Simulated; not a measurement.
**Step by step: formation energy of MgC6 (P6₃/mmc) from the elements**

Subject: the formation energy of MgC6 (P6₃/mmc) from the elements. Reaction: Mg (hcp) + 6 C (graphite) → MgC6 (P6₃/mmc). Negative: the products are lower in energy. The value is per atom of the solid.

MgC6 (P6₃/mmc), 14 atoms in the cell; this is a structure built by hand that this text hasn't matched to a measured one. Conventional cell: a = b = 4.347 Å, c = 7.763 Å, α = β = 90.00°, γ = 120.00°.

Method: PAW, neutral cells at 0 K with nuclei at rest, on structures from PBE+D3(BJ). The program runs with its default PAW set. Other levels take these structures. The lattices are those relaxed with PBE+D3(BJ), so at other levels the solids can be strained, which adds to the spread.

Total energies of the cells in eV, at zero smearing width. They compare only within one column; the weights balance every element.

| cell | atoms | weight | PBE+D3(BJ) | PBEsol |
|---|---|---|---|---|
| MgC6 (P6₃/mmc) | 14 | +1 | -6857.63395 | -6781.44381 |
| Mg (hcp) | 2 | −1 | -3848.18914 | -3824.09632 |
| C (graphite) | 4 | −3 | -1004.33912 | -986.75221 |

PBE+D3(BJ): (-6857.63395) − (-3848.18914) − 3 × (-1004.33912) = 3.573 eV; dividing by 14 atoms gives 0.26 eV/atom.

PBEsol: (-6781.44381) − (-3824.09632) − 3 × (-986.75221) = 2.909 eV; dividing by 14 atoms gives 0.21 eV/atom.

What follows from the PBE+D3(BJ) value: A formula unit of MgC6 has 7 atoms, so it forms with 0.2552 × 7 = 1.786 eV, or 172.3 kJ/mol at 96.485 kJ/mol per eV.
